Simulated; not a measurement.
Worked sum: surface energy of the Li(110) slab, the mean of its two faces

Consider the surface energy of the Li(110) slab, the mean of its two faces. Reaction: 13 Li (bcc) → cell A.

A: a slab of Li (bcc, Im-3m) cut along (110), 13 atoms, oblique cell of 3.44 × 2.98 Å (8.4 Å²), symmetry Cmmm within 0.02 Å, 29.0 Å thick under 16 Å of vacuum, in-plane vectors held at the crystal's; planes from bottom to top: Li × 13; all atoms within 0.5 Å of the crystal's sites, in a cell too small to show a reconstruction; spin state with PBE: run without spin.

The program with PAW potentials; structures come from PBE relaxations, nuclei static, no net charge. The program runs with its default PAW set. A dispersion term (D3(BJ), or D4 for r2SCAN) was computed beside these levels and is taken off wherever the name lacks it.

Total energies of the cells in eV, at zero smearing width. They compare only within one column; the weights balance every element.

| cell | atoms | weight | PBE |
|---|---|---|---|
| A: Li(110) slab | 13 | +1 | -2660.41303 |
| Li (bcc) | 1 | −13 | -204.68629 |

PBE: (-2660.41303) − 13 × (-204.68629) = 0.5087 eV; dividing by 2 × 8.356 Å² and converting at 16.022 J/m² per eV/Å² gives 0.49 J/m².
